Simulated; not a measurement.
A periodic model of molten Ta$_{16}$O$_{40}$Cu: The frame is taken from the liquid, at a set temperature of 2600 K (mean kinetic temperature of the stretch 2674 K), run with the CHGNet potential and a short-range wall. O atoms were pushed apart under 1.9 Å during the dynamics, to hinder bonds among them. The volume is set by the preparation, not predicted. It is a model cell: composition and starting density were chosen by hand, and all elements were melted together. Levels lie close to the Fermi energy in this frame, and no moments were tried. The stretch lasted under a few ps.

```xyz
57
Lattice="9.2997 0.0000 0.0000 0.0000 9.2997 0.0000 0.0000 0.0000 9.2997" Properties=species:S:1:pos:R:3 pbc="T T T"
Ta     6.4900     1.5242     8.8508
Ta     3.4149     7.2682     5.9457
Ta     7.9650     4.4808     8.7175
Ta     0.4328     1.3674     1.8108
Ta     8.6535     7.5315     3.5405
Ta     5.9579     7.3703     0.4015
Ta     4.7988     3.8218     1.4995
Ta     1.7593     4.2490     7.3982
Ta     4.7936     5.2349     7.9199
Ta     3.5700     1.5952     6.5280
Ta     7.9693     4.2053     3.2238
Ta     5.4392     8.5055     3.5162
Ta     1.4542     7.1544     9.1799
Ta     3.0602     0.3744     0.9122
Ta     7.7525     1.3494     5.3873
Ta     0.4614     8.7786     6.4650
O      2.9678     8.1488     9.2323
O      8.9224     0.2117     3.4300
O      6.6035     0.7096     4.1542
O      6.8694     8.0576     1.9946
O      5.9656     8.9835     8.7387
O      4.5770     7.0835     7.8271
O      0.5498     5.3983     8.6772
O      6.6123     5.1507     7.3857
O      5.1292     5.6590     0.8004
O      8.2746     0.9689     0.5472
O      7.9373     2.7630     8.2046
O      3.0791     4.0148     2.2963
O      3.3129     1.1430     8.1775
O      1.9072     9.1405     2.1589
O      8.2590     8.1746     5.5417
O      4.8256     1.6466     0.9562
O      5.8771     3.3582     2.8660
O      4.2670     8.1680     2.0180
O      0.3404     5.7022     3.6491
O      7.8245     4.3705     1.4649
O      0.4359     7.2165     1.7775
O      3.2131     4.0356     8.8359
O      8.0906     0.4874     7.1011
O      5.1220     6.9087     4.3103
O      7.4835     6.5735     9.1723
O      2.2852     9.2199     6.0273
O      1.9605     6.6732     7.3646
O      1.8970     7.1287     5.0130
O      0.2474     3.1799     2.9397
O      2.7249     3.1701     6.0295
O      0.1524     3.5996     6.9391
O      3.8365     5.3431     6.2598
O      5.4322     2.2823     7.1344
O      1.7168     1.5079     0.5117
O      0.2792     1.1540     5.4255
O      7.1428     3.2930     4.8888
O      0.5310     8.5761     8.3779
O      4.5058     8.9555     5.2895
O      6.0037     3.3849     9.0287
O      7.4019     6.1830     4.0656
Cu     1.6613     4.8666     2.9033
```

Computed with PBE, scalar-relativistic without spin-orbit coupling (plane waves to 420 eV, PAW). Sampling: the zone centre alone; Fermi-Dirac width 0.1 eV; no spin polarisation, though the count of electrons is odd. One k-point is coarse where levels lie close to the Fermi energy, as here: forces can move by some tenths of an eV/Å on a denser mesh.

Question: What static pressure (without the ions' kinetic part) does the frame have on this sampling and cutoff?

Answer: 0.72 GPa

Question: Give the forces on the atoms.

Answer: 
| atom | Fx | Fy | Fz |
|---|---|---|---|
| Ta1 | 0.89 | 0.11 | -1.48 |
| Ta2 | 1.04 | 1.22 | -2.32 |
| Ta3 | -0.38 | 2.20 | -0.65 |
| Ta4 | -5.27 | -1.77 | 3.20 |
| Ta5 | 0.85 | -3.56 | -2.28 |
| Ta6 | 1.43 | 1.64 | 1.43 |
| Ta7 | -3.02 | -2.09 | 0.35 |
| Ta8 | 0.81 | 2.25 | -0.77 |
| Ta9 | 0.55 | -2.76 | -1.23 |
| Ta10 | 3.39 | -2.48 | -1.87 |
| Ta11 | -1.08 | 2.53 | 6.75 |
| Ta12 | -1.04 | -1.70 | 0.59 |
| Ta13 | -5.95 | -0.96 | 2.88 |
| Ta14 | 8.32 | 0.88 | -0.17 |
| Ta15 | -0.21 | 3.79 | 1.21 |
| Ta16 | -0.65 | 1.56 | -0.21 |
| O17 | 1.48 | -1.27 | -0.76 |
| O18 | 0.83 | 0.53 | -2.78 |
| O19 | -2.40 | -1.75 | -1.63 |
| O20 | -0.04 | -0.32 | 1.97 |
| O21 | -0.46 | 1.12 | -0.05 |
| O22 | 0.86 | 0.22 | 0.87 |
| O23 | -0.91 | -1.35 | 1.14 |
| O24 | 0.33 | -0.56 | 0.26 |
| O25 | -1.00 | -0.77 | -0.35 |
| O26 | 0.72 | 1.38 | 2.76 |
| O27 | 0.01 | -2.36 | 0.74 |
| O28 | 3.01 | -0.65 | -1.06 |
| O29 | -0.64 | -0.36 | 1.15 |
| O30 | -2.51 | 1.46 | 2.69 |
| O31 | 0.92 | -2.39 | -2.79 |
| O32 | -0.28 | -0.06 | 0.27 |
| O33 | 0.77 | 1.23 | -0.51 |
| O34 | 0.87 | 1.70 | -0.06 |
| O35 | -2.57 | -0.44 | 0.78 |
| O36 | -0.09 | 0.61 | -5.03 |
| O37 | 0.24 | 0.61 | -2.10 |
| O38 | 0.39 | 1.22 | -1.59 |
| O39 | -2.30 | 1.39 | 1.17 |
| O40 | -1.27 | -0.08 | 0.47 |
| O41 | 0.04 | -0.16 | -0.07 |
| O42 | 1.49 | 1.24 | 1.58 |
| O43 | 0.55 | -0.93 | -0.39 |
| O44 | -0.27 | 0.17 | -0.81 |
| O45 | 0.36 | -3.74 | -1.47 |
| O46 | -0.74 | -0.68 | 0.62 |
| O47 | 1.50 | 1.19 | -0.36 |
| O48 | -0.03 | -0.59 | 0.43 |
| O49 | -1.12 | -2.98 | -1.48 |
| O50 | -2.39 | 4.17 | -1.60 |
| O51 | 2.37 | 0.49 | 0.16 |
| O52 | 3.27 | -2.07 | -0.15 |
| O53 | 0.05 | -0.65 | 0.90 |
| O54 | -0.76 | 1.51 | 0.49 |
| O55 | -1.75 | 3.59 | 3.48 |
| O56 | 0.28 | -0.42 | -1.83 |
| Cu57 | 1.49 | -0.10 | -0.46 |
(forces in eV/Å)
